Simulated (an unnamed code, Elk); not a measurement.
An Elk input for a self-consistent single point of LaCu2Ge2 (I4/mmm, 5 atoms in the cell) (DFT, PBEsol, all-electron FP-LAPW, Elk's shipped species files, APW+lo basis with extra local orbitals):

```
tasks
  0

xctype
  22

rgkmax
  8.0

gmaxvr
  16.0

nxlo
  2

lorbcnd
  .true.

lmaxi
  2

stype
  0

swidth
  0.00183747

avec
   -3.9880685648    3.9880685648    9.5736832494
    3.9880685648   -3.9880685648    9.5736832494
    3.9880685648    3.9880685648   -9.5736832494

sppath
  'species/'

atoms
  3   : nspecies
  'La.in'   : spfname
  1   : natoms; atposl, bfcmt below
  0.0000000000  0.0000000000  0.0000000000    0.0 0.0 0.0
  'Cu.in'   : spfname
  2   : natoms; atposl, bfcmt below
  0.2500000000  0.7500000000  0.5000000000    0.0 0.0 0.0
  0.7500000000  0.2500000000  0.5000000000    0.0 0.0 0.0
  'Ge.in'   : spfname
  2   : natoms; atposl, bfcmt below
  0.6260600000  0.6260600000  0.0000000000    0.0 0.0 0.0
  0.3739400000  0.3739400000  0.0000000000    0.0 0.0 0.0

ngridk
  7 7 7
```

### Question
Give the unnamed-code input for the same structure, mesh, smearing and functional.

### Answer
One input that does it (others would too):

Unnamed-code input:
```yaml
crystal:
  lattice:
    - [-2.11039500, 2.11039500, 5.06617500]
    - [2.11039500, -2.11039500, 5.06617500]
    - [2.11039500, 2.11039500, -5.06617500]
  atoms:
    - { symbol: La, position: [0.00000000, 0.00000000, 0.00000000] }
    - { symbol: Cu, position: [0.25000000, 0.75000000, 0.50000000] }
    - { symbol: Cu, position: [0.75000000, 0.25000000, 0.50000000] }
    - { symbol: Ge, position: [0.62606000, 0.62606000, 0.00000000] }
    - { symbol: Ge, position: [0.37394000, 0.37394000, 0.00000000] }
basis:
  ecutwfc: 30.9 Ry
kpoints:
  mp_grid:
    grid: [7, 7, 7]
hamiltonian:
  xc: pbesol
  pseudopotentials:
    paw: { folder: ./paw }
    kind: paw
scf:
  occupations:
    method: gaussian
    width: 0.0037 Ry
output:
  forces: true
  eigenvalues: true
  stress: true
```

Basis settings and potentials, where a program has them, do not carry over. This input uses DFT, PBEsol, plane waves, PAW files made with PBE. The width in Ry is rounded to four decimals.

The starting cell comes from a database of computed structures (which also holds hypothetical and non-ambient phases and stackings), without a prior relaxation at this level.
